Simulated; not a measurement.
A 2x1 cell of the 1x1 (110) surface of zinc-blende GaAs (cut with top plane As + Ga), relaxed from a rattled start

Host crystal: zinc-blende GaAs, with a band gap (PBE, scalar-relativistic without spin-orbit coupling).

The numbers are results of PBE (plane waves to 420 eV, PAW), not measurements.

Set-up: 20 atoms, 8.6 Å thick at the start (thin: gaps and levels are the slab's own); mesh 3x4x1; 0.01 eV smearing; dipole correction on; 8 atoms held, the rest relaxed; no symmetry held; no spin, no spin-orbit, no U.

- energy released from the rattled start = 0.53 eV (set by the size of the random displacements, not a property of the surface)
- energy gained against the symmetric clean supercell = 0.000 eV
- cost = very roughly 4 core-minutes
